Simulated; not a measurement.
How far PBE and PBEsol part for AgI, biaxial strain +4.42 %, plane normal [111], relaxed out of plane

Base system: AgI in the rock salt structure (space group Fm-3m, No. 225; a = 6.158 Å; a model cell, its experimental status unchecked). Axes: x, y, z lie along the cube axes.

(Cell as relaxed with PBE.)

Levels (PAW): PBE (420 eV, no spin-orbit coupling); PBEsol (420 eV, without spin-orbit coupling).

Each level relaxes its own structure.

| base | PBE | PBEsol |
|---|---|---|
| volume per atom | 29.19 Å³ | 26.80 Å³ |
| lattice parameter a | 615.8 pm | 598.5 pm |
| band gap | 0.72 eV | 0.38 eV |

It is then changed as follows: tensile biaxial strain of 4.42 % in the plane normal to [111], as in epitaxy on a mismatched substrate; the out-of-plane cell vector and the atoms relax.

| quantity | PBE | PBEsol |
|---|---|---|
| out-of-plane strain | -4.98 % | [?] |
| mean in-plane stress (compression positive) | -1.7 GPa | [?] |
| shortest interatomic distance | 312.2 pm | [?] |
| band gap | 0.79 eV | [?] |

Task: Given the PBE results, estimate those of PBEsol.

Result: 
- out-of-plane strain, PBEsol: -5.52 %
- mean in-plane stress (compression positive), PBEsol: -2.0 GPa
- shortest interatomic distance, PBEsol: 302.9 pm
- band gap, PBEsol: 0.43 eV

PBE's out-of-plane strain lies 0.54 % above PBEsol's; PBE's in-plane stress lies 0.3 GPa above PBEsol's; PBE's shortest interatomic distance lies 9.3 pm above PBEsol's (3.1 %); PBE's band gap lies 0.353 eV above PBEsol's. Neither level is exact; PBEsol is the comparison here, not a measurement.

Spin-orbit coupling, missing from the scalar runs, can matter with I. Whether these cells are dynamically stable was not tested. This is not the structure that AgI has at room temperature and ambient pressure.
